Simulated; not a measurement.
Start of a relaxation of (Hf,Ta)O(O,N) alloy cell HfTa3N3O5 (baddeleyite start), prepared with a machine-learned potential:

```yaml
crystal:
  lattice:
    - [4.18323, 5.11231, 5.19726]
    - [-4.18570, 5.11443, -5.19736]
    - [-5.93391, 5.11475, 5.19586]
  atoms:
    - { symbol: Hf, position: [0.36636, 0.37635, 0.71084] }
    - { symbol: Ta, position: [0.35470, 0.86941, 0.21861] }
    - { symbol: Hf, position: [0.87407, 0.37561, 0.21103] }
    - { symbol: Ta, position: [0.88620, 0.87651, 0.71422] }
    - { symbol: Ta, position: [0.62615, 0.62037, 0.29387] }
    - { symbol: Ta, position: [0.61717, 0.12515, 0.79223] }
    - { symbol: Ta, position: [0.13008, 0.62894, 0.78740] }
    - { symbol: Ta, position: [0.13251, 0.14095, 0.28340] }
    - { symbol: Ta, position: [0.82283, 0.57713, 0.54666] }
    - { symbol: Ta, position: [0.84367, 0.08778, 0.03815] }
    - { symbol: Hf, position: [0.34187, 0.58516, 0.03119] }
    - { symbol: Ta, position: [0.33565, 0.09040, 0.53754] }
    - { symbol: Hf, position: [0.15573, 0.40992, 0.46523] }
    - { symbol: Ta, position: [0.17064, 0.91117, 0.95919] }
    - { symbol: Ta, position: [0.67784, 0.42484, 0.95414] }
    - { symbol: Ta, position: [0.66498, 0.92059, 0.46696] }
    - { symbol: N, position: [0.60138, 0.38253, 0.76888] }
    - { symbol: O, position: [0.59074, 0.88698, 0.25771] }
    - { symbol: N, position: [0.10288, 0.37955, 0.26068] }
    - { symbol: N, position: [0.09966, 0.89018, 0.76354] }
    - { symbol: O, position: [0.41079, 0.62667, 0.23808] }
    - { symbol: N, position: [0.40534, 0.10906, 0.73640] }
    - { symbol: N, position: [0.91116, 0.62312, 0.73131] }
    - { symbol: N, position: [0.89774, 0.09898, 0.24256] }
    - { symbol: N, position: [0.40470, 0.35976, 0.47534] }
    - { symbol: N, position: [0.39973, 0.86934, 0.99312] }
    - { symbol: N, position: [0.89418, 0.35483, 0.97934] }
    - { symbol: O, position: [0.89859, 0.85560, 0.49275] }
    - { symbol: N, position: [0.61318, 0.65426, 0.50426] }
    - { symbol: O, position: [0.59949, 0.13876, 0.01838] }
    - { symbol: N, position: [0.10407, 0.64836, 0.00647] }
    - { symbol: N, position: [0.09783, 0.12643, 0.51336] }
    - { symbol: O, position: [0.19534, 0.49506, 0.64074] }
    - { symbol: O, position: [0.19405, 0.98963, 0.14401] }
    - { symbol: O, position: [0.69558, 0.49671, 0.13941] }
    - { symbol: O, position: [0.69760, 0.98948, 0.64016] }
    - { symbol: O, position: [0.79519, 0.50477, 0.36750] }
    - { symbol: O, position: [0.79635, 0.00478, 0.86576] }
    - { symbol: O, position: [0.30191, 0.51253, 0.85662] }
    - { symbol: O, position: [0.30885, 0.01096, 0.35297] }
    - { symbol: O, position: [0.87546, 0.83409, 0.11825] }
    - { symbol: O, position: [0.87231, 0.33086, 0.61194] }
    - { symbol: O, position: [0.38280, 0.83669, 0.60237] }
    - { symbol: O, position: [0.38904, 0.33376, 0.10687] }
    - { symbol: O, position: [0.10769, 0.15453, 0.89597] }
    - { symbol: O, position: [0.11357, 0.66441, 0.38615] }
    - { symbol: O, position: [0.61168, 0.15145, 0.38997] }
    - { symbol: O, position: [0.63066, 0.66560, 0.88844] }
```

Method: PBE (plane waves to 420 eV, PAW). Spin–orbit coupling is left out; the runs are not spin-polarised. Its k-point mesh 3×3×3, Fermi–Dirac width 0.01 eV.

Held fixed: nothing of the cell; free forces relaxed under 0.03 eV/Å.

Q: What does it relax into, and how much energy is released?

A: The energy falls by 0.226 eV, and the end has space group P1.

```yaml
crystal:
  lattice:
    - [4.16635, 5.10474, 5.17380]
    - [-4.16724, 5.10563, -5.17396]
    - [-5.94006, 5.10561, 5.19816]
  atoms:
    - { symbol: Hf, position: [0.37076, 0.37431, 0.70992] }
    - { symbol: Ta, position: [0.35613, 0.86932, 0.21886] }
    - { symbol: Hf, position: [0.87631, 0.37108, 0.20977] }
    - { symbol: Ta, position: [0.88392, 0.87488, 0.71631] }
    - { symbol: Ta, position: [0.62945, 0.62336, 0.29374] }
    - { symbol: Ta, position: [0.61721, 0.12760, 0.79068] }
    - { symbol: Ta, position: [0.12959, 0.63081, 0.78690] }
    - { symbol: Ta, position: [0.13373, 0.14029, 0.28267] }
    - { symbol: Ta, position: [0.82449, 0.57712, 0.54629] }
    - { symbol: Ta, position: [0.84342, 0.09017, 0.03680] }
    - { symbol: Hf, position: [0.33703, 0.58613, 0.03238] }
    - { symbol: Ta, position: [0.33334, 0.08989, 0.53751] }
    - { symbol: Hf, position: [0.16082, 0.40832, 0.46517] }
    - { symbol: Ta, position: [0.16805, 0.90958, 0.96264] }
    - { symbol: Ta, position: [0.67491, 0.42415, 0.95753] }
    - { symbol: Ta, position: [0.66471, 0.92121, 0.46849] }
    - { symbol: N, position: [0.60025, 0.38123, 0.77011] }
    - { symbol: O, position: [0.59136, 0.88556, 0.26034] }
    - { symbol: N, position: [0.10256, 0.37609, 0.26342] }
    - { symbol: N, position: [0.09620, 0.88598, 0.76890] }
    - { symbol: O, position: [0.41224, 0.62966, 0.23638] }
    - { symbol: N, position: [0.40544, 0.10911, 0.73379] }
    - { symbol: N, position: [0.91127, 0.62445, 0.72785] }
    - { symbol: N, position: [0.89795, 0.09946, 0.24007] }
    - { symbol: N, position: [0.40840, 0.36096, 0.47179] }
    - { symbol: N, position: [0.39902, 0.87055, 0.99198] }
    - { symbol: N, position: [0.89620, 0.35730, 0.97361] }
    - { symbol: O, position: [0.89725, 0.85888, 0.49123] }
    - { symbol: N, position: [0.61398, 0.65264, 0.50660] }
    - { symbol: O, position: [0.59750, 0.13782, 0.02029] }
    - { symbol: N, position: [0.10177, 0.64531, 0.01013] }
    - { symbol: N, position: [0.09729, 0.12447, 0.51727] }
    - { symbol: O, position: [0.19235, 0.49295, 0.64313] }
    - { symbol: O, position: [0.18929, 0.98730, 0.14679] }
    - { symbol: O, position: [0.69092, 0.49139, 0.14132] }
    - { symbol: O, position: [0.69329, 0.98700, 0.64366] }
    - { symbol: O, position: [0.80219, 0.50950, 0.36339] }
    - { symbol: O, position: [0.80056, 0.00932, 0.86333] }
    - { symbol: O, position: [0.30525, 0.51702, 0.85196] }
    - { symbol: O, position: [0.31128, 0.01749, 0.34937] }
    - { symbol: O, position: [0.87645, 0.82973, 0.11348] }
    - { symbol: O, position: [0.87144, 0.33144, 0.60739] }
    - { symbol: O, position: [0.38041, 0.83711, 0.60071] }
    - { symbol: O, position: [0.38855, 0.33208, 0.10152] }
    - { symbol: O, position: [0.10839, 0.15358, 0.89996] }
    - { symbol: O, position: [0.11591, 0.66760, 0.38926] }
    - { symbol: O, position: [0.61104, 0.15270, 0.39439] }
    - { symbol: O, position: [0.63012, 0.66608, 0.89093] }
```
